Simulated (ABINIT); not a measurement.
# How far to go with the k-point mesh at a smearing width of 0.05 eV: Pb (Fm-3m, 1 atom in the cell)

```yaml
crystal:
  lattice:
    - [0.00000, 2.46758, 2.46758]
    - [2.46758, 0.00000, 2.46758]
    - [2.46758, 2.46758, 0.00000]
  atoms:
    - { symbol: Pb, position: [0.00000, 0.00000, 0.00000] }
```

Method: PBE, norm-conserving pseudopotentials (PseudoDojo nc-sr-05 PBE standard) (plane waves; ABINIT).

Base settings: pseudos = [Pb.upf]; ecut = 844 eV; ixc = 11; occopt = 7; tsmear = 0.1 eV; ngkpt = 8 8 8; nshiftk = 1; shiftk = 0 0 0; potentials = PseudoDojo nc-sr-05 PBE standard; nband = 12.

In this ladder: tsmear = 0.05 eV.

The second cell is the first with its lattice scaled by 0.98.

Only quantities that move along the ladder and can be compared are tabulated.

The count of work is k-points × plane waves × bands × iterations; it is no time. Core times come from one kind of shared machine, to one figure; runs under 30 s give none.

The starting cell has typed, rounded lattice constants, without a prior relaxation at this level. Its lattice was rescaled by up to half a per cent.

Steps (ngkpt): 4 4 4; 5 5 5; 6 6 6; 7 7 7; 9 9 9; 10 10 10; 13 13 13; 15 15 15; 18 18 18; 22 22 22.

Question: What is the coarsest ngkpt that holds the energy of the compressed cell less the first within 2 meV/atom?

Answer: Not settled: the last two steps still differ by 1.1 meV/atom, over half the tolerance, so the ladder does not show it.

Question: What is the coarsest ngkpt that holds the free energy within 5 meV/atom?

Answer: Not settled: the last two steps still differ by 4.4 meV/atom, over half the tolerance, so the ladder does not show it.

Question: What is the state of the pressure at the end of the ladder?

Answer: Not settled: it scatters up and down with the mesh and still moves from 2.67 to 2.76 GPa between the last two meshes, so the last step is no safe reference.

```tsv
ngkpt	free energy less the last step's (meV/atom)	energy of the compressed cell less the first (meV/atom)	pressure (GPa)	count of work / last	core time / last (rough)
4 4 4	167.37	42.95	2.17	0.021	–
5 5 5	35.63	44.12	2.24	0.030	–
6 6 6	103.16	60.84	3.61	0.048	–
7 7 7	-9.12	55.76	3.21	0.061	–
9 9 9	-16.71	48.43	2.59	0.11	–
10 10 10	1.68	46.26	2.42	0.14	–
13 13 13	2.26	49.06	2.71	0.26	0.3
15 15 15	-0.89	48.30	2.66	0.37	0.3
18 18 18	4.43	48.58	2.67	0.59	0.7
22 22 22	0.00	49.73	2.76	1.0	1
```
